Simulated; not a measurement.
Slabs of growing thickness of the unreconstructed (0001) surface of hcp Os, cut through 3 bonds a cell: one cell (area 6.569 Å²), one k-mesh (16x16x1), Fermi-Dirac smearing 0.1 eV, no spin, all atoms relaxed, both faces alike. ε = E − N × (-11384.37 eV), an offset taken to keep the numbers short.

Method: PBE (plane waves to 420 eV, PAW).

```json
[
 {"atoms N": "4", "ε (eV)": "1.766", "work function (eV)": "5.32"},
 {"atoms N": "6", "ε (eV)": "1.353", "work function (eV)": "5.31"},
 {"atoms N": "8", "ε (eV)": "1.024", "work function (eV)": "5.28"},
 {"atoms N": "10", "ε (eV)": "0.654", "work function (eV)": "5.29"},
 {"atoms N": "14", "ε (eV)": "?", "work function (eV)": "5.29"}
]
```

Question: Fit ε = 2Aγ + N δ to the rows given, find the surface energy γ and predict ε for the thickest slab.

Answer: Least squares gives δ = -0.1833 eV an atom and an intercept of 2.482 eV, so γ = 2.482/(2 × 6.569) eV/Å² × 16.02 = 3.03 J/m². For N = 14: 2.482 + 14 × (-0.1833) = -0.084 eV; the run gave -0.063 eV, 0.021 eV from the prediction. Against a separate bulk run in a cell laid along the same planes the thickest slab gives γ = 2.99 J/m².

Left out: 1 run of this family that did not converge or found no flat vacuum level.
